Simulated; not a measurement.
# Point defects in BN

Start from an 8-atom supercell of BN in the h-BN type structure (space group P6_3/mmc, No. 194; layered, stacked along the Cartesian z axis) at its relaxed geometry.

```
BN
1.0
    3.74977    -2.16493     0.00000
    1.24992     2.16493     0.00000
    0.00000     0.00000     6.41293
B N
4 4
Cartesian
  3.74977  -0.72164   1.60323
  1.24992  -0.72164   1.60323
  1.24992   0.72164   4.80970
  2.49985  -1.44329   4.80970
  3.74977  -0.72164   4.80970
  1.24992  -0.72164   4.80970
  1.24992   0.72164   1.60323
  2.49985  -1.44329   1.60323
```

One neutral defect a cell, atoms relaxed at fixed cell.

Level of theory: PBEsol-D3(BJ) (PAW; 420 eV plane waves; without spin-orbit coupling), earlier PAW set.

| variant | largest displacement of a host atom from its site in the perfect cell | pressure |
|---|---|---|
| perfect supercell | – | 0.0 GPa |
| B on a N site (antisite) | ? | ? |
| B interstitial (started 2.16 Å from the nearest host atom) | ? | 7.7 GPa |
| N vacancy, symmetric start | 0.09 Å | -13.5 GPa |
| H interstitial (started 2.16 Å from the nearest host atom) | 0.69 Å | ? |

**Question.** What belongs in the blanks?

**Answer.** 
- B on a N site (antisite), largest displacement of a host atom from its site in the perfect cell: 1.38 Å
- B on a N site (antisite), pressure: 5.4 GPa
- B interstitial (started 2.16 Å from the nearest host atom), largest displacement of a host atom from its site in the perfect cell: 0.36 Å
- H interstitial (started 2.16 Å from the nearest host atom), pressure: 4.7 GPa

The magnetic state is the one reached from the starting moments; the real material's order can differ, and small cells can't hold many antiferromagnetic ones. With the antisite and the H interstitial, whole BN layers slid past each other during the relaxation, so much of these displacements is a change of stacking, not local relaxation around the defect. The cell is small, so the values are those of an ordered compound at a high defect concentration; dilute-limit values will differ. A case with no gap was solved on a k-mesh chosen for an insulator, which is coarse for it. Defects with a symmetric start kept the site's symmetry and may sit on a saddle; the others started slightly shaken. Starting moments died away, wholly or in part, for B on a N site (antisite), B interstitial (started 2.16 Å from the nearest host atom), N vacancy and H interstitial (started 2.16 Å from the nearest host atom); another magnetic solution may exist. The program warned that a D3 coordination switch lies within reach, so dispersion energies are less smooth here.
